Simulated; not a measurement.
Input for a thin layer of composition HfTe2 (3 atoms a cell, 3.5 Å from the lowest to the highest atom), built from the crystal HfTe2 of space group 164, at the in-plane lattice given, and its output, shortened (many SCF lines, notices, the band table are left out).

Input:
```yaml
crystal:
  lattice:
    - [3.9924, 0.0, 0.0]
    - [-1.9962, 3.45752, 0.0]
    - [0.0, 0.0, 20.5]
  atoms:
    - { symbol: Te, position: [0.666667, 0.333333, 0.3902439] }
    - { symbol: Hf, position: [0.0, 0.0, 0.47507818] }
    - { symbol: Te, position: [0.333333, 0.666667, 0.55991245] }
basis:
  ecutwfc: 420
  ecutrho_ratio: 4
  xc_grid: 2
  fft_grid_basis: typed
kpoints:
  mp_grid: { grid: [9, 9, 1] }
hamiltonian:
  xc: pbe
  dispersion: d3bj
  pseudopotentials: { kind: paw }
scf:
  n_extra_bands: 8
  occupations: { method: fermi_dirac, width: 0.1 }
efield:
  axis: 3
  dipole_correction: true
relax:
  f_tol: 0.03
  max_steps: 120
  adjacent_minimum: "off"
output:
  forces: true
  dos: { e_range: [-8.0, 4.0], de: 0.1, projected: true }
  write_density: true
  volumetric_format: npy
  bader: true
```

```
Relaxation: its limit of steps is 120 (relax.max_steps)
Pseudopotentials: kind: paw
Pseudopotential: Te, paw, valence charge 16
Pseudopotential: Hf, paw, valence charge 26
Functional definition: PBE
Crystal: 3 atoms, lattice volume = 282.978 Å³
Basis set: ecut = 420 eV, 5565 PW (Γ), exchange–correlation on 54×54×288 points (8 copies of the dense FFT grid, shifted against one another)
Bands: 37, of which v1, the nominal top of the filled ones, is band 29 counted from 1 (28 counted from 0)
Symmetry: 6 space group operations
k-points: 12 of 81 (time reversal used)
Initial density: superposition of atomic densities (neutral atoms: chi_scale 0, normalization atom), corrected by the library's trained network
Initial wavefunctions: pseudopotential atomic-orbital guess
Eigensolver: davidson
Functional: x = pbe(κ = 0.804, μ = 0.2195149727645171), c = pbe(β = 0.06672455060314922)
SCF iter   1: F=—  HF=-29684.622461 eV  |F-HF|=—  |Δ(HF+E_count)|=         —  Δρ=9.40e-4  dr2=9.81e-3  ethr=1.77e-3  p=0.000 e·Å  D=4.84e-7 V/Å  ΔV_dip=-0.00 eV  dr2_dipole=8.05e-8  V_vac-E_F(+/−)=4.66/4.66 eV  ⟨swp⟩=8.7  Hψ=2054  notcnv=0  defer=3
all-band conjugate gradients solve this SCF's bands
preconditioner: auto → LDOS
SCF iter   2: F=—  HF=-29684.629712 eV  |F-HF|=—  |Δ(HF+E_count)|=   7.25e-3  Δρ=1.39e-3  dr2=4.03e-2  ethr=1.69e-5  p=0.000 e·Å  D=6.67e-5 V/Å  ΔV_dip=-0.00 eV  dr2_dipole=4.04e-7  V_vac-E_F(+/−)=4.97/4.98 eV  ⟨swp⟩=3.0  Hψ=1073  notcnv=0  defer=12
SCF iter   3: F=—  HF=-29684.622411 eV  |F-HF|=—  |Δ(HF+E_count)|=   7.30e-3  Δρ=2.58e-4  dr2=3.86e-4  ethr=1.69e-5  p=0.000 e·Å  D=1.82e-5 V/Å  ΔV_dip=-0.00 eV  dr2_dipole=9.04e-9  V_vac-E_F(+/−)=4.81/4.81 eV  ⟨swp⟩=2.2  Hψ=836  notcnv=0  defer=12
SCF iter   4: F=—  HF=-29684.622325 eV  |F-HF|=—  |Δ(HF+E_count)|=   8.57e-5  Δρ=8.05e-5  dr2=5.69e-5  ethr=6.65e-7  p=-0.000 e·Å  D=-8.84e-6 V/Å  ΔV_dip=0.00 eV  dr2_dipole=7.16e-9  V_vac-E_F(+/−)=4.81/4.81 eV  ⟨swp⟩=2.0  Hψ=778  notcnv=0  defer=12
SCF iter   5: F=-29684.622315 eV  HF=-29684.622319 eV  |F-HF|=3.72e-6  |Δ(HF+E_count)|=   6.01e-6  Δρ=3.01e-5  dr2=2.42e-6  ethr=9.80e-8  p=0.000 e·Å  D=1.02e-5 V/Å  ΔV_dip=-0.00 eV  dr2_dipole=6.76e-9  V_vac-E_F(+/−)=4.80/4.80 eV  ⟨swp⟩=2.0  Hψ=615
SCF iter   6: F=-29684.622318 eV  HF=-29684.622318 eV  |F-HF|=7.71e-9  |Δ(HF+E_count)|=   1.25e-6  Δρ=5.86e-6  dr2=1.63e-7  ethr=4.18e-9  p=-0.000 e·Å  D=-2.01e-6 V/Å  ΔV_dip=0.00 eV  dr2_dipole=2.78e-10  V_vac-E_F(+/−)=4.80/4.80 eV  ⟨swp⟩=7.2  Hψ=1631
SCF 1 converged in 6 iterations: F = -29684.622318 eV  dr2 = 1.63e-7
relax step   1: F+E_penalty+E_count = -29684.62231752 eV  Δ(F+E_penalty+E_count) = +0.000e0 eV  max|allowed force component| = 1.361e-1 eV/Å  Δτ_max = 0.0000 Å  (6 SCF iters, dr2 threshold 2.25e-5 eV, accepted)
Initial density: handed on by an earlier stage of this run
Initial wavefunctions: those handed on with the density
preconditioner: auto → LDOS
SCF 2 converged in 6 iterations: F = -29684.617713 eV  dr2 = 6.91e-8
relax step   2: F+E_penalty+E_count = -29684.61771316 eV  Δ(F+E_penalty+E_count) = +4.604e-3 eV  max|allowed force component| = 2.406e-1 eV/Å  Δτ_max = 0.0427 Å  (6 SCF iters, dr2 threshold 1.16e-6 eV, rejected (line search))
preconditioner: auto → LDOS
SCF iter   2: F=—  HF=-29684.625542 eV  |F-HF|=—  |Δ(HF+E_count)|=   5.57e-4  Δρ=6.80e-4  dr2=7.91e-3  ethr=6.55e-6  p=0.000 e·Å  D=9.17e-6 V/Å  ΔV_dip=-0.00 eV  dr2_dipole=8.45e-11  V_vac-E_F(+/−)=4.75/4.75 eV  ⟨swp⟩=2.1  Hψ=630  notcnv=0  defer=12
SCF iter   3: F=—  HF=-29684.624417 eV  |F-HF|=—  |Δ(HF+E_count)|=   1.13e-3  Δρ=1.84e-4  dr2=4.90e-4  ethr=6.55e-6  p=0.000 e·Å  D=1.69e-6 V/Å  ΔV_dip=-0.00 eV  dr2_dipole=6.99e-10  V_vac-E_F(+/−)=4.82/4.82 eV  ⟨swp⟩=2.9  Hψ=812  notcnv=0  defer=12
SCF 3 converged in 6 iterations: F = -29684.624371 eV  dr2 = 1.03e-8
relax step   3: F+E_penalty+E_count = -29684.62437068 eV  Δ(F+E_penalty+E_count) = -2.053e-3 eV  max|allowed force component| = 4.091e-3 eV/Å  Δτ_max = 0.0156 Å  (6 SCF iters, accepted)
the relaxation is at rest under the 6 symmetry operations that the run kept from its start: a minimum is not shown …
SCF converged after 6 iterations
Free energy (F): -29684.624371 eV
Harris-Foulkes:  -29684.624371 eV  (|F-HF|=2.34e-8)
Internal energy: -29684.603125 eV  (E = F + TS)
E sigma→0 (E₀):  -29684.613748 eV
Entropy (-TS):   -0.021246 eV (-7.082 meV/atom)
Fermi energy:    0.331793 eV
Dipole field:    D = 0.000009 V/Å  (p = 0.000014 e·Å, saw-weighted, corrected)
Work function:   Φ+ = 4.8015 eV   Φ− = 4.8017 eV
Levels:          The Fermi level and band energies are counted from a zero that moves with the ramp; work functions are not
--- Per-component energies (eV) ---
  E_band       = -1276.264418
  E_kinetic    = 780.595865
  E_local      = -52550.754212  (includes V_loc(G=0)·N_el)
  E_nonlocal   = -1864.519446
  E_hartree    = 26082.901362
  E_xc         = -547.217800
  E_vxc        = -472.611431  (∫ρ·V_xc dr)
  E_paw        = -16251.522441  (= ΣΔE_a)
  E_vpaw       = 665.215928  (= ΣTr[D̂ρ^β])
  E_aug_tail   = -0.000378  (compensation charges beyond the density's cutoff)
  E_efield     = 0.000000  (sawtooth field / dipole correction)
  E_vefield    = 0.000000  (∫n·V_field dr)
  E_ewald      = 14666.794458
  E_disp       = -0.880533  (pairwise vdW)
  E_smearing   = -0.021246  (= −TS)
  E_closure    = 0.000000  (closes the sum)
  Σ components = -29684.624371   (vs F -29684.624371, Δ=0.00e0)
  [band-id]    e_kinetic+e_local+e_nonlocal+2·e_hartree+e_vxc+e_vpaw+e_augmentation_tail+e_vefield = -1276.270950   (vs E_band -1276.264418, Δ=-6.53e-3)
--- Forces (eV/Å), atoms counted from 1 ---
  atom   1  Te     0.00000000    -0.00000000     0.00409111
  atom   2  Hf     0.00000000     0.00000000    -0.00000937
  atom   3  Te    -0.00000000     0.00000000    -0.00408241
  max |Σ_I F_I| component: 6.80e-7 eV/Å
--- Relaxed structure (3 steps of the walk, 2 accepted, 0 SCFs on fresh bases) ---
  F+E_penalty+E_count = -29684.62437068 eV   max|allowed force component| = 4.091e-3 eV/Å
  atoms:
    - { symbol: Te, position: [0.6666666666666667, 0.33333333333333337, 0.38948189366481] }
    - { symbol: Hf, position: [-1.6516184918769076e-23, 3.404050355517681e-35, 0.47507822345812284] }
    - { symbol: Te, position: [0.33333333333333337, 0.6666666666666667, 0.5606744128770672] }
--- Bader charges: 3 sites ---
  site symbol  charge [e]  shift [e]
     0     Te     -0.8504     0.0002
     1     Hf      1.7008     0.0003
     2     Te     -0.8504     0.0002
  estimated error of the sums over rays = 7.1e-4 e
```
